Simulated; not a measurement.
```
CELL_PARAMETERS angstrom
      3.88855     0.00000     0.00000
     -1.94427     3.36758     0.00000
      0.00000     0.00000    31.86382
ATOMIC_POSITIONS crystal
  Ga 0.00000 0.00000 0.00023
  P  0.00000 0.00000 0.07536
  Ga 0.66667 0.33333 0.10039
  P  0.66667 0.33333 0.17517
  Ga 0.33333 0.66667 0.20016
  P  0.33333 0.66667 0.27497
  Ga 0.00000 0.00000 0.29997
  P  0.00000 0.00000 0.37479
  Ga 0.66667 0.33333 0.39978
  P  0.66667 0.33333 0.47456
  Ga 0.33333 0.66667 0.49971
  P  0.33333 0.66667 0.57485
  Ga 0.66667 0.33333 0.60005
  P  0.66667 0.33333 0.67517
  Ga 0.33333 0.66667 0.70021
  P  0.33333 0.66667 0.77498
  Ga 0.00000 0.00000 0.79997
  P  0.00000 0.00000 0.87475
  Ga 0.66667 0.33333 0.89989
  P  0.66667 0.33333 0.97504
```

Level of theory: PBE (plane waves to 420 eV, PAW). No spin–orbit coupling; PBE gaps are too small against experiment. Its k-point mesh 9×9×2, Fermi–Dirac width 0.01 eV.

### Question
Which polytype is this, and how does it compare with the cubic form?

### Answer
GaP 10H (hcccchhcch), stacking ACBACBCBAC, hexagonality 40 %, space group P3m1 (a stacking that need not occur in nature); +3.5 meV/atom against 3C, layer spacing over a = 0.8194 (ideal 0.8165).
